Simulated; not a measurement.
Worked example: zone-centre phonon calculation of SrMg5 (P-6m2, 6 atoms in the cell).

Method of the run: LDA (PW92), PAW files made with PBE (plane waves).

```yaml
crystal:
  lattice:
    - [3.52198, 0.00000, 0.00000]
    - [-1.76099, 3.05012, 0.00000]
    - [0.00000, 0.00000, 15.37719]
  atoms:
    - { symbol: Sr, position: [0.66667, 0.33333, 0.00000] }
    - { symbol: Mg, position: [0.00000, 0.00000, 0.80719] }
    - { symbol: Mg, position: [0.00000, 0.00000, 0.19281] }
    - { symbol: Mg, position: [0.66667, 0.33333, 0.65411] }
    - { symbol: Mg, position: [0.66667, 0.33333, 0.34589] }
    - { symbol: Mg, position: [0.00000, 0.00000, 0.50000] }
```

Reference input (self-consistent single point, DFT, PBEsol, plane waves, PAW files made with PBE): kpoints.mp_grid.grid = 7 7 2; hamiltonian.xc = pbesol; hamiltonian.pseudopotentials = {kind: paw} (the program's default PAW files); scf.occupations.method = gaussian; scf.occupations.width = 0.136 eV. This run's input differs from it in these lines:

Input:
```diff
@@ -16,3 +16,3 @@
 hamiltonian:
-  xc: pbesol
+  xc: lda
   pseudopotentials: { paw: { folder: ./paw }, kind: paw }
@@ -20,6 +20,4 @@
   occupations: { method: gaussian, width: 0.136 }
-output:
-  forces: true
-  eigenvalues: true
-  stress: true
+phonons:
+  method: dfpt
```

Output (repeated stretches shortened):

```
SCF iter   1: F=—  HF=-12960.357471 eV  |F-HF|=—  |Δ(HF+E_count)|=         —  Δρ=6.19e-2  dr2=2.31e2  ethr=3.10e-3  ⟨swp⟩=9.7  Hψ=5795  notcnv=0
all-band conjugate gradients solve this SCF's bands
preconditioner: auto → Kerker (q_TF=auto, 2.305 Å⁻¹)
SCF iter   2: F=—  HF=-12953.652436 eV  |F-HF|=—  |Δ(HF+E_count)|=    6.71e0  Δρ=2.73e-2  dr2=5.25e1  ethr=3.10e-3  ⟨swp⟩=3.4  Hψ=1828  notcnv=0  defer=29
   [... lines left out ...]
SCF iter  10: F=—  HF=-12951.562095 eV  |F-HF|=—  |Δ(HF+E_count)|=   1.12e-8  Δρ=1.37e-6  dr2=1.04e-8  ethr=1.25e-10  ⟨swp⟩=2.0  Hψ=1873  notcnv=0  defer=14
SCF iter  11: F=—  HF=-12951.562095 eV  |F-HF|=—  |Δ(HF+E_count)|=   1.08e-9  Δρ=3.97e-7  dr2=4.08e-10  ethr=1.74e-11  ⟨swp⟩=2.0  Hψ=1602  notcnv=0  defer=14
SCF iter  12: F=—  HF=-12951.562095 eV  |F-HF|=—  |Δ(HF+E_count)|=  2.00e-11  Δρ=1.11e-7  dr2=3.86e-11  ethr=1.00e-12  ⟨swp⟩=2.3  Hψ=1593  notcnv=0  defer=14
SCF iter  13: F=-12951.562095 eV  HF=-12951.562095 eV  |F-HF|=5.46e-12  |Δ(HF+E_count)|=    0.00e0  Δρ=2.43e-8  dr2=3.22e-12  ethr=1.00e-12  ⟨swp⟩=13.0  Hψ=6917  notcnv=0
SCF 1 converged in 13 iterations: F = -12951.562095 eV  dr2 = 3.22e-12
DFPT response loops at Γ: preconditioner auto → Kerker (q_TF=auto, 2.305 Å⁻¹) (partly filled bands, converged f_vac=0.000) …
Free energy (F): -12951.562095 eV
Internal energy: -12951.535754 eV  (E = F + TS)
E sigma→0 (E₀):  -12951.548925 eV
Entropy (-TS):   -0.026341 eV (-4.390 meV/atom)
Fermi energy:    5.321923 eV
--- Phonons (Γ-DFPT): 8 representative perturbations + reference, on 32 of 98 k-points (Σ response iterations 25) ---
  k mesh reduced under 2 symmetry operations, with k and −k counted as one. Each operation leaves every solved perturbation unchanged …
  ASR residual: 8.363e-5 → 0.000e0 eV/Å²; symmetrization residual: 2.282e-5 eV/Å²
  ASR residual per site (eV/Å²): 8.36e-5 3.88e-5 3.88e-5 9.82e-6 9.82e-6 4.47e-5
  Γ frequencies (cm⁻¹): 0.00 0.00 0.00 50.87 50.87 65.52 65.52 91.14 100.83 100.83 123.19 123.19 123.28 139.09 139.09 179.16 219.62 250.19
  non-analytic LO–TO correction: not included (Born effective charges unavailable; polar crystals: no LO–TO splitting at Γ)
```

The run converged in 13 iterations. 

Summary of the result:
| Item | Value |
|---|---|
| Free energy E − TS (on the zero of these files) | -12951.5621 eV |
| Fermi level (on the code's own zero) | 5.32 eV |
| Zone-centre frequencies (cm⁻¹; negative means imaginary) | 0, 0, 0, 51, 51, 66, 66, 91, 101, 101, 123, 123, 123, 139, 139, 179, 220, 250 |

The starting cell comes from a database of computed structures (which also holds hypothetical and non-ambient phases and stackings), without a prior relaxation at this level.

Cost on one core of a shared machine: roughly 2 min.
